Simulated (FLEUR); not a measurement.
## Short convergence ladders for Hf (P-3m1, 2 atoms in the cell)

```
CELL_PARAMETERS angstrom
      1.60298    -2.77643     0.00000
      1.60298     2.77643     0.00000
      0.00000     0.00000     5.07525
ATOMIC_POSITIONS crystal
  Hf 0.33333 0.66667 0.25985
  Hf 0.66667 0.33333 0.75000
```

Base method: PBE, all-electron FLAPW (FLEUR), scalar-relativistic valence in FLEUR.

Base settings: Kmax = 4 1/bohr; GmaxXC = 20 1/bohr; xcFunctional = pbe; jspins = 1; l_soc = F; mode = hist; fermiSmearingEnergy = 0.00367493 Htr; mesh (inpgen div1-3) = 6 6 3; inpgen gamma flag = true; Gmax = 20 1/bohr.

Core times come from one kind of shared machine, to one figure; runs under 30 s give none.

**The k-point mesh**

Only quantities that move along the ladder and can be compared are tabulated.

| kpt_div | free energy less the last step's (meV/atom) | largest difference of a force vector from the last step's (eV/Å) | core time / last (rough) |
|---|---|---|---|
| 2 2 1 | -458.28 | 0.086 | – |
| 2 2 2 | -399.79 | 0.316 | 0.3 |
| 3 3 2 | -22.94 | 0.056 | 0.3 |
| 4 4 3 | 17.99 | 0.013 | 0.3 |
| 6 6 3 | 17.12 | 0.015 | 0.4 |
| 6 6 4 | 7.24 | 0.030 | 0.5 |
| 10 10 6 | 0.00 | 0.000 | 1 |

Coarsest kpt_div that holds the forces within 0.02 eV/Å: not settled: the last two steps still differ by 0.030 eV/Å, over half the tolerance, so the ladder does not show it.

Coarsest kpt_div that holds the free energy within 5 meV/atom: not settled: the last two steps still differ by 7.2 meV/atom, over half the tolerance, so the ladder does not show it.

Two neighbours can agree and both be off: 4 4 3 and 6 6 3 differ by 0.87 meV/atom in the free energy, yet lie about 17 meV/atom from the last step.

**The k-point mesh at a smearing width of 0.02 eV**

In this ladder: fermiSmearingEnergy = 0.00073499 Htr. Moved along: kpt_gamma.

Only quantities that move along the ladder and can be compared are tabulated.

| kpt_div | free energy less the last step's (meV/atom) | largest difference of a force vector from the last step's (eV/Å) | core time / last (rough) |
|---|---|---|---|
| 6 6 4 | 16.31 | 0.050 | 0.2 |
| 9 9 5 | -1.94 | 0.013 | 0.2 |
| 13 13 7 | 0.25 | 0.013 | 0.6 |
| 16 16 9 | 0.00 | 0.000 | 1 |

Coarsest kpt_div that holds the free energy within 1 meV/atom of the last step, with all finer ones: 13 13 7; the step before is off by 1.9 meV/atom.

Coarsest kpt_div that holds the forces within 0.02 eV/Å: not settled: the last two steps still differ by 0.013 eV/Å, over half the tolerance, so the ladder does not show it.

**The k-point mesh at a smearing width of 0.3 eV**

In this ladder: fermiSmearingEnergy = 0.0110248 Htr. Moved along: kpt_gamma.

Only quantities that move along the ladder and can be compared are tabulated.

```csv
kpt_div,free energy less the last step's (meV/atom),largest difference of a force vector from the last step's (eV/Å),core time / last (rough)
4 4 3,5.45,0.012,–
6 6 4,1.37,0.002,0.2
9 9 5,0.10,0.001,0.2
13 13 7,0.01,0.001,0.6
16 16 9,0.00,0.000,1
```

Coarsest kpt_div that holds the forces within 0.005 eV/Å of the last step, with all finer ones: 6 6 4, at about 0.2 of the last step's time; the step before is off by 0.012 eV/Å.

Coarsest kpt_div that holds the free energy within 0.5 meV/atom of the last step, with all finer ones: 9 9 5, at about 0.2 of the last step's time; the step before is off by 1.4 meV/atom.

On the base run: the starting cell has typed, rounded lattice constants, without a prior relaxation at this level. Its lattice was rescaled by up to half a per cent. One atom was moved a little off its site on purpose. Values depend on the basis (sphere radii, cutoffs, local orbitals), which need not be converged.

Left out of this page: 1 run of the series failed or unconverged.
